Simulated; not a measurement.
A bare Ni wire along [111], 13 atoms a period, relaxed period 5.802 Å, atoms relaxed at each strain.

```
strain  energy (meV a period)  axial force (nN)
------  ---------------------  ----------------
-0.015                  +22.6             -0.83
+0.015                  +21.2             +0.78
```

All values below come from PBE (plane waves to 420 eV, PAW). Mesh 1×1×10. Collinear spin, started with parallel moments, and moments remain. Periodic along z alone, with about 11 Å of vacuum beside it. An idealised model, cut from the bulk lattice. It keeps the symmetry and period of its start, so it need not be a minimum against all distortions. No Hubbard term is applied. Fermi–Dirac width 0.05 eV. Buckling under compression is shut out by symmetry and the short period. Energies are free energies at a Fermi–Dirac width of 0.05 eV, from the unstrained cell.

Largest distance between nuclei across the axis 4.7 Å.

**Question.** Work out the axial stiffness dF/dε in two ways, and what it means for a modulus.

**Answer.** From the forces: (+0.78 − (-0.83))/0.030 = 53.7 nN. From the energies: (E₊ + E₋)/(ε² c) = 0.0438 eV/(0.015² × 5.802 Å) = 33.55 eV/Å = 53.8 nN. The two agree to within 1 %. A modulus needs an area, which is a convention at this size: a disc as wide as the nuclei (4.7 Å) gives 310 GPa, one 2.5 Å wider 132 GPa.
